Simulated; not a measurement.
YN, point defects

Take an 8-atom supercell of YN in the rock salt structure (space group Fm-3m, No. 225; a = 4.8957 Å) at its relaxed geometry as the base.

One neutral defect a cell, atoms relaxed at fixed cell.

Computed with r2SCAN, spin-orbit coupling left out, earlier PAW set.

| case | pressure | largest displacement of a host atom from its site in the perfect cell |
|---|---|---|
| perfect supercell | 0.0 GPa | – |
| Y on a N site (antisite), symmetric start | 19.4 GPa | 0.00 Å |
| H interstitial (started 2.12 Å from the nearest host atom) | 3.2 GPa | 0.08 Å |
| N vacancy | 0.4 GPa | 0.00 Å |
| Y interstitial (started 2.12 Å from the nearest host atom) | 41.9 GPa | 0.34 Å |

The magnetic state is the one reached from the starting moments; the real material's order can differ, and small cells can't hold many antiferromagnetic ones. In so small a cell the defect repeats every few ångströms: this is an ordered compound, not a dilute defect. Around the N vacancy and the antisite, each neighbouring Y atom lies midway between two copies of the defect, so the 0.00 Å follows from the cell's symmetry and doesn't show that an isolated defect leaves its neighbours in place. The mesh was chosen for an insulator and is coarse for gapless cells. Defects with a symmetric start kept the site's symmetry and may sit on a saddle; the others started slightly shaken. Seeded moments were not kept for Y on a N site (antisite), H interstitial (started 2.12 Å from the nearest host atom), N vacancy and Y interstitial (started 2.12 Å from the nearest host atom).
